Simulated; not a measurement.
Start of a relaxation of (In,Rh)2O3 alloy cell In2Rh4O9 (corundum start), prepared with a machine-learned potential:

```yaml
crystal:
  lattice:
    - [5.38240, 0.00000, 0.00000]
    - [-2.69120, 4.66130, 0.00000]
    - [0.00000, 0.00000, 13.92490]
  atoms:
    - { symbol: In, position: [0.00000, 0.00000, 0.86398] }
    - { symbol: Rh, position: [0.66667, 0.33333, 0.19464] }
    - { symbol: Rh, position: [0.33333, 0.66667, 0.50683] }
    - { symbol: Rh, position: [0.00000, 0.00000, 0.35027] }
    - { symbol: In, position: [0.66667, 0.33333, 0.67725] }
    - { symbol: Rh, position: [0.33333, 0.66667, 0.01950] }
    - { symbol: In, position: [0.00000, 0.00000, 0.14776] }
    - { symbol: Rh, position: [0.66667, 0.33333, 0.47939] }
    - { symbol: In, position: [0.33333, 0.66667, 0.80368] }
    - { symbol: Rh, position: [0.00000, 0.00000, 0.64054] }
    - { symbol: Rh, position: [0.66667, 0.33333, 0.99171] }
    - { symbol: Rh, position: [0.33333, 0.66667, 0.32301] }
    - { symbol: O, position: [0.01520, 0.66582, 0.41507] }
    - { symbol: O, position: [0.71251, 0.00196, 0.74189] }
    - { symbol: O, position: [0.38448, 0.35051, 0.09026] }
    - { symbol: O, position: [0.65062, 0.98480, 0.41507] }
    - { symbol: O, position: [0.28945, 0.28749, 0.74189] }
    - { symbol: O, position: [0.96603, 0.61552, 0.09026] }
    - { symbol: O, position: [0.98358, 0.33220, 0.56923] }
    - { symbol: O, position: [0.62261, 0.65042, 0.92339] }
    - { symbol: O, position: [0.31139, 0.99844, 0.26064] }
    - { symbol: O, position: [0.66780, 0.65138, 0.56923] }
    - { symbol: O, position: [0.34958, 0.97219, 0.92339] }
    - { symbol: O, position: [0.00156, 0.31295, 0.26064] }
    - { symbol: O, position: [0.34862, 0.01642, 0.56923] }
    - { symbol: O, position: [0.02781, 0.37739, 0.92339] }
    - { symbol: O, position: [0.68705, 0.68861, 0.26064] }
    - { symbol: O, position: [0.33418, 0.34938, 0.41507] }
    - { symbol: O, position: [0.99804, 0.71055, 0.74189] }
    - { symbol: O, position: [0.64949, 0.03397, 0.09026] }
```

Level of theory: PBE (plane waves to 420 eV, PAW). Scalar-relativistic, without spin–orbit coupling. Its k-point mesh 5×5×2, Fermi–Dirac width 0.01 eV.

Held fixed: nothing of the cell; free forces relaxed under 0.03 eV/Å.

Q: What does it relax into, and how much energy is released?

A: The energy falls by 0.545 eV, and the end has space group P3, which the start had and the run cannot lower.

```yaml
crystal:
  lattice:
    - [5.32488, 0.00000, 0.00000]
    - [-2.66244, 4.61148, 0.00000]
    - [0.00000, 0.00000, 14.21614]
  atoms:
    - { symbol: In, position: [0.00000, 0.00000, 0.86245] }
    - { symbol: Rh, position: [0.66667, 0.33333, 0.19235] }
    - { symbol: Rh, position: [0.33333, 0.66667, 0.50947] }
    - { symbol: Rh, position: [0.00000, 0.00000, 0.35030] }
    - { symbol: In, position: [0.66667, 0.33333, 0.68035] }
    - { symbol: Rh, position: [0.33333, 0.66667, 0.01705] }
    - { symbol: In, position: [0.00000, 0.00000, 0.14562] }
    - { symbol: Rh, position: [0.66667, 0.33333, 0.47905] }
    - { symbol: In, position: [0.33333, 0.66667, 0.80553] }
    - { symbol: Rh, position: [0.00000, 0.00000, 0.64267] }
    - { symbol: Rh, position: [0.66667, 0.33333, 0.99486] }
    - { symbol: Rh, position: [0.33333, 0.66667, 0.32029] }
    - { symbol: O, position: [0.03440, 0.66580, 0.41492] }
    - { symbol: O, position: [0.71430, 0.00078, 0.74421] }
    - { symbol: O, position: [0.38220, 0.34991, 0.08672] }
    - { symbol: O, position: [0.63140, 0.96560, 0.41492] }
    - { symbol: O, position: [0.28647, 0.28570, 0.74421] }
    - { symbol: O, position: [0.96771, 0.61780, 0.08672] }
    - { symbol: O, position: [0.97461, 0.33193, 0.57399] }
    - { symbol: O, position: [0.62206, 0.64999, 0.92391] }
    - { symbol: O, position: [0.30364, 0.00045, 0.25625] }
    - { symbol: O, position: [0.66807, 0.64267, 0.57399] }
    - { symbol: O, position: [0.35001, 0.97207, 0.92391] }
    - { symbol: O, position: [0.99955, 0.30320, 0.25625] }
    - { symbol: O, position: [0.35733, 0.02539, 0.57399] }
    - { symbol: O, position: [0.02793, 0.37794, 0.92391] }
    - { symbol: O, position: [0.69680, 0.69636, 0.25625] }
    - { symbol: O, position: [0.33420, 0.36860, 0.41492] }
    - { symbol: O, position: [0.99922, 0.71353, 0.74421] }
    - { symbol: O, position: [0.65009, 0.03229, 0.08672] }
```
